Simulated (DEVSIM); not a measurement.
## abrupt In0.49Ga0.51P n-p junction

Device: abrupt In0.49Ga0.51P n-p junction, at 250 K.

```
layer (left to right)       material  thickness (μm)  Nd (cm⁻³)  Na (cm⁻³)  τn (s)  τp (s)
---------------------  -------------  --------------  ---------  ---------  ------  ------
1                      In0.49Ga0.51P            44.0     2.2e17          -  1.2e-8  1.2e-8
2                      In0.49Ga0.51P            32.0          -     3.1e15  1.2e-8  1.2e-8
```

Left contact: ohmic. Right contact: ohmic. Voltage is applied to the left contact. Recombination: SRH at mid-gap, radiative. Mobility is constant in doping.

Constants are typed, rounded textbook-type inputs, not results; the design itself was drawn at random and stands for no fabricated device. Values at 300 K; Nc and Nv go as T^1.5, mobilities as T to minus their exponent, the gap by Varshni's rule with the affinity fixed.

```tsv
parameter	In0.49Ga0.51P
gap (eV)	1.89
affinity (eV)	4
permittivity	11.8
Nc (cm⁻³)	9e17
Nv (cm⁻³)	1.3e19
μn (cm²/Vs)	1500
μp (cm²/Vs)	80
T exponent of μn	1.66
T exponent of μp	2
B (cm³/s)	1e-10
Varshni α (eV/K)	0.0005
Varshni β (K)	250
```

Simulated with DEVSIM: 1D drift-diffusion, Boltzmann statistics, complete ionisation; no tunnelling, impact ionisation, image-force lowering or self-heating.

```
Quantity                                            Value
---------------------------------------------  ----------
Potential step across the device at zero bias     1.711 V
Largest field in the device at zero bias       42000 V/cm
Dark forward voltage at 1 A/cm²                   1.587 V
```

Small-signal capacitance in reverse bias (quasi-static):

| V (V) | C (nF/cm²) |
|---|---|
| 0.1 | 12.1 |
| 0.25 | 11.6 |
| 0.5 | 10.9 |
| 0.75 | 10.3 |
| 1 | 9.80 |
| 1.5 | 8.99 |
| 2 | 8.35 |
| 2.5 | 7.84 |
| 3.25 | 7.21 |
| 4 | 6.72 |
| 5 | 6.20 |

Dark forward current:

(V (V), J (A/cm²)): (-0.40, -3.0e-14); (-0.55, -1.1e-12); (-0.70, -3.7e-11); (-0.85, -1.3e-9); (-1.00, -4.9e-8); (-1.15, -1.9e-6); (-1.30, -8.7e-5); (-1.45, -0.015); (-1.60, -1.3); (-1.75, -5.4); (-1.90, -12); (-2.05, -22); (-2.20, -36); (-2.35, -53)
